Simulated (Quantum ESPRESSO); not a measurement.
**Quantum ESPRESSO run on Rb (Im-3m, 1 atom in the cell): self-consistent single point**

Method: revPBE, PseudoDojo standard norm-conserving (PBE) pseudopotentials (plane waves; Quantum ESPRESSO 7.5).

Input:

```fortran
&CONTROL
 calculation = 'scf'
 prefix = 'run'
 outdir = './tmp/'
 pseudo_dir = './'
 tprnfor = .true.
 tstress = .true.
/
&SYSTEM
 ibrav = 0
 celldm(1) = 9.246512190
 nat = 1
 ntyp = 1
 ecutwfc = 50
 occupations = 'smearing'
 smearing = 'cold'
 degauss = 0.0073499
 input_dft = 'revpbe'
/
&ELECTRONS
 conv_thr = 1.0e-11
 mixing_beta = 0.5
/
ATOMIC_SPECIES
Rb    85.4678  Rb.upf
ATOMIC_POSITIONS {crystal}
Rb    0.000000000    0.000000000    0.000000000
K_POINTS {automatic}
6 6 6  0 0 0
CELL_PARAMETERS {alat}
  -0.577350269     0.577350269     0.577350269
   0.577350269    -0.577350269     0.577350269
   0.577350269     0.577350269    -0.577350269
```

Output, abridged:

```
     Message from routine setup:
     using ibrav=0 with symmetry is DISCOURAGED, use correct ibrav instead
     G-vector sticks info
     --------------------
     sticks:   dense  smooth     PW     G-vecs:    dense   smooth      PW
     Sum        1273    1273    411                28897    28897    5425

     bravais-lattice index     =            0
     lattice parameter (alat)  =       9.2465  a.u.
     unit-cell volume          =     608.5720 (a.u.)^3
     number of atoms/cell      =            1
     number of atomic types    =            1
     number of electrons       =         9.00
     number of Kohn-Sham states=            9
     kinetic-energy cutoff     =      50.0000  Ry
     charge density cutoff     =     200.0000  Ry
     scf convergence threshold =      1.0E-11
     mixing beta               =       0.5000
     number of iterations used =            8  plain     mixing
     Exchange-correlation= REVPBE
                           (   1   4   4   4   0   0   0)

     crystal axes: (cart. coord. in units of alat)
               a(1) = (  -0.577350   0.577350   0.577350 )
               a(2) = (   0.577350  -0.577350   0.577350 )
               a(3) = (   0.577350   0.577350  -0.577350 )

     reciprocal axes: (cart. coord. in units 2 pi/alat)
               b(1) = (  0.000000  0.866025  0.866025 )
               b(2) = (  0.866025  0.000000  0.866025 )
               b(3) = (  0.866025  0.866025  0.000000 )

     ./Rb.upf
     Pseudo is Norm-conserving + core correction, Zval =  9.0
     Using radial grid of 2296 points,  7 beta functions with:

     atomic species   valence    mass     pseudopotential
     Rb                9.00    85.46780     Rb( 1.00)

     48 Sym. Ops., with inversion, found

   Cartesian axes

     site n.     atom                  positions (alat units)
         1        Rb     tau(   1) = (   0.0000000   0.0000000   0.0000000  )

     number of k points=    16  Marzari-Vanderbilt smearing, width (Ry)=  0.0073
                       cart. coord. in units 2pi/alat
        k(    1) = (   0.0000000   0.0000000   0.0000000), wk =   0.0092593
        k(    2) = (   0.1443376   0.1443376   0.0000000), wk =   0.1111111
        k(    3) = (   0.2886751   0.2886751   0.0000000), wk =   0.1111111
   [... 13 lines left out ...]

     Dense  grid:    28897 G-vectors     FFT dimensions: (  45,  45,  45)

     Initial potential from superposition of free atoms

     starting charge       8.9752, renormalised to       9.0000

     Self-consistent Calculation

     iteration #  1     ecut=    50.00 Ry     beta= 0.50
     Davidson diagonalization with overlap
     ethr =  1.00E-02,  avg # of iterations =  6.8

     Threshold (ethr) on eigenvalues was too large:
     Diagonalizing with lowered threshold

     Davidson diagonalization with overlap
     ethr =  1.11E-05,  avg # of iterations = 10.4

     total energy              =     -54.04587971 Ry
     estimated scf accuracy    <       0.00099372 Ry

     iteration #  2     ecut=    50.00 Ry     beta= 0.50
     Davidson diagonalization with overlap
     ethr =  1.10E-05,  avg # of iterations =  1.1

     total energy              =     -54.04607881 Ry
     estimated scf accuracy    <       0.00018558 Ry

     iteration #  3     ecut=    50.00 Ry     beta= 0.50
     Davidson diagonalization with overlap
     ethr =  2.06E-06,  avg # of iterations =  2.8

     total energy              =     -54.04611228 Ry
     estimated scf accuracy    <       0.00001986 Ry

   [... 3 blocks of this kind left out ...]

     iteration #  7     ecut=    50.00 Ry     beta= 0.50
     Davidson diagonalization with overlap
     ethr =  1.15E-12,  avg # of iterations =  3.6

     total energy              =     -54.04611494 Ry
     estimated scf accuracy    <          4.4E-11 Ry

     iteration #  8     ecut=    50.00 Ry     beta= 0.50
     Davidson diagonalization with overlap
     ethr =  4.89E-13,  avg # of iterations =  2.0

     End of self-consistent calculation

          k = 0.0000 0.0000 0.0000 (  3589 PWs)   bands (ev):

   -26.8590 -10.8871 -10.8871 -10.8871   0.1515   5.8640   5.8640   5.8640
     6.7783

          k = 0.1443 0.1443 0.0000 (  3635 PWs)   bands (ev):

   -26.8580 -10.9115 -10.8951 -10.8871   0.4756   5.2423   5.4691   6.1647
     6.5200

   [... 14 blocks of this kind left out ...]

     the Fermi energy is     2.1590 ev

!    total energy              =     -54.04611494 Ry
     estimated scf accuracy    <          1.7E-12 Ry
     smearing contrib. (-TS)   =      -0.00053251 Ry
     internal energy E=F+TS    =     -54.04558244 Ry

     The total energy is F=E-TS. E is the sum of the following terms:
     one-electron contribution =     -26.69086963 Ry
     hartree contribution      =      14.19494182 Ry
     xc contribution           =     -13.94084887 Ry
     ewald contribution        =     -27.60880575 Ry

     convergence has been achieved in   8 iterations

     Forces acting on atoms (cartesian axes, Ry/au):

     atom    1 type  1   force =     0.00000000    0.00000000    0.00000000

     Total force =     0.000000     Total SCF correction =     0.000000

          total   stress  (Ry/bohr**3)                   (kbar)     P=        2.86
   0.00001945  -0.00000000  -0.00000000            2.86       -0.00       -0.00
  -0.00000000   0.00001945  -0.00000000           -0.00        2.86       -0.00
  -0.00000000  -0.00000000   0.00001945           -0.00       -0.00        2.86

   JOB DONE.
```

The run converged in 8 iterations.

The starting cell has typed, rounded lattice constants, without a prior relaxation at this level.
